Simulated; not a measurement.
The parent structure is AlN in the wurtzite structure (space group P6_3mc, No. 186; a = 3.114 Å, c = 4.983 Å).

Structures relaxed with PBEsol, PAW, 420 eV (without spin-orbit coupling), earlier PAW set.

Base:

Simulated powder pattern, Mo Kα, λ = 0.71073 Å (kinematic, ideal powder, no thermal factors, no anomalous dispersion; the 14 strongest lines at most, above 2 %, up to 2θ = 40°):

```json
[
 {"2θ (°)": "15.15", "I/Imax (%)": "100", "hkl": "(100)"},
 {"2θ (°)": "16.40", "I/Imax (%)": "63", "hkl": "(002)"},
 {"2θ (°)": "17.24", "I/Imax (%)": "96", "hkl": "(101)"},
 {"2θ (°)": "22.40", "I/Imax (%)": "37", "hkl": "(102)"},
 {"2θ (°)": "26.39", "I/Imax (%)": "71", "hkl": "(110)"},
 {"2θ (°)": "29.11", "I/Imax (%)": "65", "hkl": "(103)"},
 {"2θ (°)": "30.56", "I/Imax (%)": "11", "hkl": "(200)"},
 {"2θ (°)": "31.23", "I/Imax (%)": "51", "hkl": "(112)"},
 {"2θ (°)": "31.69", "I/Imax (%)": "18", "hkl": "(201)"},
 {"2θ (°)": "33.15", "I/Imax (%)": "2.5", "hkl": "(004)"},
 {"2θ (°)": "34.88", "I/Imax (%)": "8.7", "hkl": "(202)"},
 {"2θ (°)": "36.63", "I/Imax (%)": "2.7", "hkl": "(104)"},
 {"2θ (°)": "39.69", "I/Imax (%)": "21", "hkl": "(203)"}
]
```

Perturbation: a fraction x = 0.833 of the N sites is given to As, ordered in a cell of 12 atoms (starting symmetry Cm) and fully relaxed.

Starting cell:

```xyz
12
Lattice="-3.9137 0.0000 0.0000 0.0000 0.0000 -6.2636 1.9568 -10.1680 0.0000" Properties=species:S:1:pos:R:3 pbc="T T T"
Al    -1.9568    -7.9084    -0.0225
Al     0.0000    -4.5191    -0.0225
Al    -1.9568    -1.1298    -0.0225
Al     0.0000    -9.0382    -3.1543
Al    -1.9568    -5.6489    -3.1543
Al     0.0000    -2.2595    -3.1543
As    -1.9568    -7.9084    -3.8935
As     0.0000    -4.5191    -3.8935
As    -1.9568    -1.1298    -3.8935
As     0.0000    -9.0382    -0.7617
As    -1.9568    -5.6489    -0.7617
N      0.0000    -2.2595    -0.7617
```

**Question.** Where do the lines fall after the change?

**Answer.** 
Simulated powder pattern, Mo Kα, λ = 0.71073 Å (kinematic, ideal powder, no thermal factors, no anomalous dispersion; the 14 strongest lines at most, above 2 %, up to 2θ = 40°):

| 2θ (°) | d (Å) | I/Imax (%) | hkl |
|---|---|---|---|
| 12.19 | 3.347 | 41 | (600) |
| 12.23 | 3.335 | 100 | (310) |
| 12.98 | 3.144 | 95 | (002) |
| 13.83 | 2.951 | 66 | (3 1 -1) |
| 13.86 | 2.946 | 37 | (601) |
| 13.88 | 2.942 | 54 | (311) |
| 17.84 | 2.292 | 28 | (3 1 -2) |
| 17.90 | 2.284 | 32 | (602) |
| 21.22 | 1.930 | 70 | (910) |
| 21.30 | 1.923 | 43 | (020) |
| 23.06 | 1.778 | 36 | (3 1 -3) |
| 23.14 | 1.772 | 60 | (313) |
| 24.88 | 1.650 | 27 | (9 1 -2) |
| 25.02 | 1.641 | 56 | (022) |

The indices refer to each structure's own conventional cell; one index is shown for lines that coincide. The space group is now Cm (No. 8).

Each cell is one ordered arrangement of few atoms, which overstates ordering effects compared with a random alloy. Stability against distortions was not tested. The final runs are not spin-polarised.
